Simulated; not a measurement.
wurtzite AlN: the defect Li on the Al site

All values below come from PBE, PAW (plane waves to 420 eV). The supercell holds 96 host sites (3×2×2 repeats of the 8-atom orthorhombic cell), with a 2×2×2 shifted k-point sampling for the final energies. Site at the start: the Al site. Charged cells carry a point-charge image correction with potential alignment at far atoms. Dielectric constants: PBE linear response of the host. Host gap at this level: 4.03 eV. These values are not converged in cell size to better than tenths of an eV. The semilocal functional narrows the gap, so deep levels can fall outside it. Spin–orbit coupling is left out. Each state is the lowest found from its start.

Formation energies E_f are given with the Fermi level at the valence-band maximum. Chemical conditions: Al-rich (Δμ(Al) = 0.00 eV, Δμ(Li) = -0.37 eV, bounded by LiAl (Fd-3m); only phases computed here count, gases as isolated molecules at 0 K). Reference phases: Al: fcc Al, Li: bcc Li.

| charge | moment (μB) | largest move off a lattice site (Å) | image correction with alignment (eV) | E_f, Al-rich (eV) |
|---|---|---|---|---|
| +1† | 3.0 | 0.18 | 0.06 | – |
| 0† | not spin-polarised | 0.22 | 0.00 | – |
| −1† | 1.0 | 0.17 | 0.34 | – |
| −2 | not spin-polarised | 0.15 | 1.09 | 7.78 |

† Not settled in this cell, so no level or formation energy is given: charge +1: level within 0.1 eV of a band edge or past it; charge 0: a level filled in part, carriers not clearly localised, no spin-polarised start tried; charge −1: a level filled in part.

Starting moments that weren't kept: charge +1 began with 1 μB and ended with 3.0.

Flagged in the runs: a host whose relaxation on this sampling wasn't shown to rest.
